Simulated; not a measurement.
Step 2 of the relaxation of O on the Ta site in Ta2O5 (C2/c), charge −1: positions (Å) and forces (eV/Å). These are PBE, PAW (plane waves to 420 eV) values and carry that method's errors. 2×2×2 shifted k-points, no spin polarisation. The relaxation began from the geometry relaxed at the charge before, with small random moves.

```
112
Lattice="12.9232 0.0000 0.1629 0.0000 9.8517 0.0000 -2.6808 0.0000 10.8606" Properties=species:S:1:pos:R:3:forces:R:3 pbc="T T T"
O      0.8702     1.1506     0.9892    0.4058    0.6363   -0.0009
Ta     0.8216     3.6561     4.1570   -0.0933    0.0530    0.0636
Ta     3.5653     1.2535     3.8942   -0.1238   -0.2496   -0.0104
Ta     4.3340     3.6925     1.2979   -0.0065    0.0100    0.3462
Ta     7.2126     1.2694     4.2848   -0.1315    0.0049    0.0071
Ta     7.8925     3.7446     1.6293   -0.0780    0.0337    0.0117
Ta    10.6293     1.2975     1.3738   -0.2866    0.0954   -0.1036
Ta    10.1521     3.7470     4.1302    0.0631    0.1204    0.0638
O     -0.2834     0.5196     1.2678   -0.3260   -0.3919    0.0723
O     -1.0198     4.4045     4.1321   -0.0386   -0.0600   -0.0428
O      0.1128     2.2157     5.4077    0.0201    0.0873   -0.0982
O      0.7030     2.8276     2.6227    0.0114   -0.0798   -0.0920
O      1.8444     0.3016     3.6281    0.1057    0.1590   -0.0949
O      2.4370     4.5197     0.7214    0.0506   -0.2369   -0.0646
O      3.5292     2.2157     2.2023    0.0264    0.1244   -0.2367
O      2.6302     2.7954     4.8024   -0.0646    0.1024   -0.0197
O      5.0496     0.2600     0.1547   -0.0387    0.0182   -0.1222
O      4.3845     4.7573     2.8169    0.0233   -0.0408   -0.0855
O      5.4520     1.8762     4.1909    0.1079    0.0544    0.0065
O      6.1588     3.0224     1.4213    0.0449   -0.0062   -0.0053
O      7.2590     0.2380     2.7279    0.0667    0.0323    0.0455
O      6.6065     4.6911     5.4560    0.0326   -0.0072    0.0013
O      8.9394     2.1413     0.8254    0.0571   -0.1003    0.1075
O      8.2629     2.8005     3.5151   -0.0200    0.0639   -0.0255
O      9.1231     0.3399     4.8846    0.0417   -0.0628   -0.0309
O      9.7948     4.6145     2.1864    0.0669    0.0070   -0.0193
O     10.7780     2.2145     2.9553    0.0752   -0.0800   -0.0689
O     11.4499     2.7222     0.2573    0.0789   -0.0617    0.0919
Ta     0.1097     1.1970     6.9383    0.2121    0.0487    0.0569
Ta    -0.4069     3.8189     9.6133    0.2951    0.0623   -0.1816
Ta     2.3254     1.1885     9.4305   -0.1082   -0.1925    0.2190
Ta     2.9836     3.6750     6.7146   -0.1042   -0.0327    0.2032
Ta     5.8967     1.2412     9.6691   -0.1725    0.0677   -0.0106
Ta     6.5867     3.6783     7.0060   -0.1643   -0.0944   -0.0637
Ta     9.4549     1.2196     6.8090    0.0087   -0.0061    0.0463
Ta     8.8259     3.7144     9.5358    0.0206    0.0291   -0.1764
O     -1.6884     0.5264     6.7983   -0.0904   -0.0195   -0.0288
O     -2.2906     4.2951     9.5847   -0.1502   -0.0581    0.0231
O     -1.7773     1.7204    10.7317   -0.2042   -0.0657    0.1028
O     -0.5446     2.6488     8.1785   -0.1533    0.1296   -0.0065
O      0.4582     0.3234     8.8737    0.2748   -0.0015   -0.0800
O      1.1687     4.6308     6.2223    0.1435   -0.1864   -0.1535
O      1.9784     2.1425     7.5306   -0.0475   -0.0405   -0.2023
O      1.2084     2.7427    10.2454   -0.1729   -0.0084    0.0996
O      3.6883     0.2781     5.5960    0.0236   -0.0767    0.1467
O      3.0355     4.6884     8.2588    0.0629   -0.1141   -0.0495
O      4.1075     1.9342     9.5704    0.1816    0.0166    0.0094
O      4.8028     3.0085     6.8697    0.1932    0.0456    0.0156
O      5.9005     0.2482     8.1327    0.0091   -0.0102   -0.0146
O      5.2942     4.6976    10.8982   -0.0179   -0.0518   -0.0015
O      7.5908     2.1287     6.2342    0.0099    0.0095    0.0196
O      6.9277     2.7983     8.9627    0.0568    0.0093    0.0259
O      7.7658     0.3572    10.2823    0.0759   -0.0928   -0.0102
O      8.4828     4.5935     7.6071    0.0220    0.0081    0.0210
O      9.4425     2.2129     8.3803    0.0019    0.0299    0.0623
O     10.1116     2.7126     5.6723    0.0092   -0.0053    0.0278
Ta     1.4376     6.1391     1.5318    0.1247    0.1498   -0.3639
Ta     0.7967     8.6922     4.1690   -0.1658   -0.1391    0.0006
Ta     3.6674     6.1774     4.0091    0.0933   -0.0656    0.0428
Ta     4.2838     8.6138     1.3074   -0.7360    0.3249   -0.5683
Ta     7.2574     6.2129     4.3274   -0.1292    0.1128   -0.0004
Ta     7.8901     8.6176     1.5671   -0.5427   -0.2708   -0.0858
Ta    10.7859     6.1776     1.4167    0.0333   -0.0983   -0.0047
Ta    10.1328     8.6649     4.1279   -0.0836   -0.0210   -0.0455
O     -0.3482     5.4770     1.3607   -0.1196   -0.0395    0.0288
O     -1.0163     9.3702     4.0421    0.1379   -0.0573    0.0035
O      0.1176     7.1549     5.3023    0.0438   -0.0098    0.0256
O      0.7903     7.6518     2.6124    0.0837    0.0902    0.0193
O      1.8295     5.2748     3.4220    0.0596    0.0095    0.1483
O      2.5875     9.3627     0.6082    0.6232   -0.6001   -0.1770
O      3.3293     7.0279     2.0607   -0.1251    0.0144   -0.0087
O      2.6712     7.7226     4.7895   -0.1486   -0.0433   -0.1006
O      5.0113     5.1187     0.0422    0.0531    0.2250   -0.1236
O      4.3525     9.5620     2.8747   -0.0526    0.1313    0.2521
O      5.4790     6.8807     4.1748    0.0639   -0.0472   -0.0061
O      6.1272     7.9277     1.3573    0.6952   -0.0502    0.1924
O      7.2601     5.2077     2.7481   -0.0162   -0.0069   -0.0277
O      6.6175     9.5933     5.4463    0.0324   -0.0498   -0.0226
O      8.9587     7.0704     0.8243    0.0243   -0.0433   -0.0522
O      8.2822     7.7301     3.5198   -0.0447    0.0189    0.0514
O      9.1268     5.2788     4.8913    0.0295   -0.0340    0.0081
O      9.8000     9.5241     2.1509    0.2024    0.1965   -0.0101
O     10.8101     7.1637     2.9651    0.0007    0.0273    0.0475
O     11.4635     7.6633     0.2402   -0.0039   -0.0345    0.0670
Ta     0.1901     6.2155     6.8707   -0.1142    0.2370    0.0224
Ta    -0.5365     8.6113     9.6870    0.3769   -0.0127    0.3520
Ta     2.4366     6.2176     9.3976    0.1548   -0.1562    0.2864
Ta     3.0430     8.6806     6.6556    0.1232    0.0971    0.0116
Ta     5.9753     6.1634     9.7271    0.0067    0.0327   -0.0085
Ta     6.6006     8.5938     6.9905   -0.1478   -0.0166   -0.0139
Ta     9.5175     6.1377     6.8343    0.0999   -0.1472    0.0312
Ta     8.7878     8.6432     9.5340   -0.0135    0.1109    0.0251
O     -1.6365     5.4767     6.8252   -0.1402    0.0176   -0.0465
O     -2.3267     9.2969     9.5080   -0.2625    0.0861   -0.0063
O     -1.2063     7.0692    10.7758    0.0130   -0.2570    0.1516
O     -0.5023     7.6163     8.0850    0.1648   -0.1695   -0.2522
O      0.4791     5.2479     8.8328   -0.0266    0.0228    0.0047
O      1.1130     9.5005     6.1619   -0.0245    0.0469    0.2508
O      2.0400     7.0323     7.4703   -0.2215    0.0512   -0.0330
O      1.3957     7.6564    10.1295   -0.3802    0.3983    0.2564
O      3.6978     5.1370     5.5357   -0.0498    0.0973   -0.0279
O      3.0131     9.5898     8.2984   -0.1596    0.0317    0.0057
O      4.2073     6.8885     9.6005   -0.0390   -0.0107   -0.0263
O      4.8126     7.9150     6.8648    0.0550    0.0266    0.0013
O      5.9537     5.1751     8.1654    0.0002    0.0473    0.0257
O      5.2629     9.6328    10.8745    0.0755    0.0199    0.0074
O      7.6154     7.0527     6.2436   -0.0020    0.0080   -0.0309
O      6.9531     7.7323     8.9574   -0.0268   -0.0118    0.0128
O      7.8125     5.2623    10.3002    0.0261    0.0403    0.0186
O      8.4358     9.5255     7.5954    0.0559    0.0204   -0.0655
O      9.4599     7.1516     8.3869    0.0455    0.0059    0.0019
O     10.1404     7.6442     5.6729   -0.0070    0.0696   -0.0388
```

The cell's energy here lies 0.20 eV above the relaxed end, reached after 11 steps.
